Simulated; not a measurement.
## Energy of CdTe in a hypothetical CsCl-type structure (space group No. 221) less that of zinc-blende CdTe, by level of theory

No measured value is used here.

```tsv
level (code)	value (meV/atom)
PBE	540
PBEsol	465
PBE-D3(BJ)	(withheld)
```

Problem. What belongs in the gaps?

Solution. 
- PBE-D3(BJ), value (meV/atom): 412

Each level is taken at its own relaxed cell. The program's density-functional and Hartree–Fock values are scalar-relativistic unless marked +SOC, with PAW data made under PBE.
